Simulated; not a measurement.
The starting structures come from a database of crystals and need not be the phases stable at ambient conditions.

By PBEsol, the system below comes out a metal.

Crystal: Fe₃Si (Fm-3m, not sure to be the ambient phase, 4 atoms a cell, 11.1 Å³ an atom, -11 GPa at this level); planes in its conventional cell. The ferromagnetic order is imposed.

Computed with PBEsol (plane waves, PAW).

Ballistic conductance counts the channels of both spins, as a mean over 0.1 eV about the Fermi level; spin-orbit coupling is left out.

```
plane  area (Å²)  G/A (10¹⁵ S/m²)
-----  ---------  ---------------
(111)       13.7             0.70
(001)       15.8             0.70
(110)       22.4                ?
```

Question: Complete the blanks.

Answer: 
- (110), G/A (10¹⁵ S/m²): 0.68
